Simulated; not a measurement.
Take KNbO3 (space group P4mm, No. 99; a = 3.975 Å, c = 4.110 Å) as the base.

Structures relaxed with r2SCAN, PAW, 500 eV (without spin-orbit coupling), earlier PAW set.

Base:

Simulated powder pattern, Cu Kα, λ = 1.54184 Å (kinematic, ideal powder, no thermal factors, no anomalous dispersion; the 8 strongest lines at most, above 2 %, up to 2θ = 90°):

| 2θ (°) | I/Imax (%) | hkl |
|---|---|---|
| 21.62 | 23 | (001) |
| 22.37 | 42 | (100) |
| 31.31 | 100 | (101) |
| 31.84 | 47 | (110) |
| 44.06 | 20 | (002) |
| 45.65 | 39 | (200) |
| 56.39 | 36 | (211) |
| 65.31 | 22 | (202) |

Perturbation: a negative pressure, −2 GPa.

Task: Predict the new powder pattern.

Result: 
Simulated powder pattern, Cu Kα, λ = 1.54184 Å (kinematic, ideal powder, no thermal factors, no anomalous dispersion; the 8 strongest lines at most, above 2 %, up to 2θ = 90°):

| 2θ (°) | d (Å) | I/Imax (%) | hkl |
|---|---|---|---|
| 21.27 | 4.178 | 23 | (001) |
| 22.33 | 3.982 | 41 | (100) |
| 31.02 | 2.883 | 100 | (101) |
| 31.78 | 2.816 | 46 | (110) |
| 43.31 | 2.089 | 21 | (002) |
| 45.56 | 1.991 | 38 | (200) |
| 56.14 | 1.638 | 35 | (211) |
| 64.67 | 1.441 | 22 | (202) |

The indices refer to the base's conventional cell; one index is shown for lines that coincide.

Load acts through the strain it causes; cell and atoms are relaxed under it. No phonon test of stability was made. This is not the structure that KNbO3 has at room temperature and ambient pressure.
